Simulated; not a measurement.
Band offset of GaP/GaAs (0001) on GaP by the potential line-up, from a (0001) superlattice of 6 layers of GaP and 6 of GaAs (both in the wurtzite type), in-plane lattice that of GaP strained by -2 %; the cell holds Ga12P6As6 (GaP and GaAs held in this type, which need not be the stable form). Offsets are the edge of GaAs less that of GaP.

Values marked by level come from PBE (plane waves to 420 eV, PAW); HSE06 (plane waves to 420 eV, PAW). Geometries and values that name no level are of the first. Spin–orbit coupling is left out; PBE gaps are too small against experiment. Its k-point mesh 9×9×1, Fermi–Dirac width 0.01 eV. HSE06 ran on meshes of its own (6×6×3); its edges and gaps are taken over the mesh and over extra points off it, mostly where PBE has its edges.

```
quantity (eV)                                          GaP   GaAs
---------------------------------------------------  -----  -----
valence edge over the bulk's mean potential (HSE06)  3.407  2.345
conduction edge over the same (HSE06)                5.460  3.311
```

In the superlattice the mean electrostatic potential energy in GaAs lies +1.846 eV against that in GaP (PBE).

### Question
Work out the offsets and the type of alignment.

### Answer
Valence: 2.345 − (3.407) + (+1.846) = +0.78 eV. Conduction: 3.311 − (5.460) + (+1.846) = -0.30 eV. The junction is type I (straddling).
